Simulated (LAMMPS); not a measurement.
Melts of Ni (fcc) cooled to 300 K at several rates.

Computed with classical MD, pair style meam, file Ni.meam; code LAMMPS.

```csv
cooling rate (K/s),energy above the crystal,state,density,coordination number,rough cost
3e+12,0.116 eV/atom,partly crystallised (about half of the atoms solid-like),8.59 g/cm³ (one sample),10.8 (counted to 2.86 Å),30 core-minutes
1e+13,0.136 eV/atom,glass,8.49 g/cm³ (one sample),10.3 (counted to 2.86 Å),14 core-minutes
1e+14,0.150 eV/atom,glass,8.41 g/cm³ (one sample),10.1 (counted to 2.86 Å),3.0 core-minutes
```

Costs are rough and include melting and analysis.

Caution (row 3e+12): the cell keeps the atom count and shape of the starting crystal, which eases freezing.
